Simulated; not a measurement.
**What strain tensor (xx, yy, zz, yz, xz, xy) = (−0.34, +2.22, −1.11, +0.85, −1.01, +0.44) % does to NiP**

Take NiP (space group Pbca, No. 61; a = 4.8027 Å, b = 6.8720 Å, c = 5.9397 Å; non-magnetic) as the base. Axes: x, y, z lie along a, b, c of the conventional cell.

One thing is altered: strain tensor (xx, yy, zz, yz, xz, xy) = (−0.34, +2.22, −1.11, +0.85, −1.01, +0.44) %, atoms relaxed at fixed cell.

The values are results of PBEsol (PAW, no SOC), not measurements. Γ-centred 8×6×7 mesh, Fermi–Dirac width 0.05 eV.

```json
[
 {"quantity": "space group", "base": "Pbca (No. 61)", "changed": "P-1 (No. 2)", "shift": "–"},
 {"quantity": "shortest interatomic distance", "base": "4.196 bohr", "changed": "4.162 bohr", "shift": "-0.034 bohr"},
 {"quantity": "energy relative to the base (free energy F)", "base": "0 meV/atom", "changed": "+6.1 meV/atom", "shift": "+6.1 meV/atom"},
 {"quantity": "pressure (mean of the normal stresses, compression positive)", "base": "0.0 GPa", "changed": "-1.3 GPa", "shift": "-1.3 GPa"},
 {"quantity": "band gap", "base": "zero", "changed": "zero", "shift": "–"},
 {"quantity": "stress (xx, yy, zz, yz, xz, xy; compression positive) (rough)", "base": "–", "changed": "(-0.2, -4.1, 0.3, -1.1, 2.3, -0.4) GPa", "shift": "–"}
]
```

Cost of the whole job for the changed cell (relaxation, final SCF and bands): roughly 9 core-minutes.

Without a gap, meshes like the base's 8×6×7 leave anisotropic stresses uncertain by several tenths of a GPa, and small strain energies with them. No phonon test of stability was made. Seeded moments were not kept for the base. All final runs are without spin polarisation.
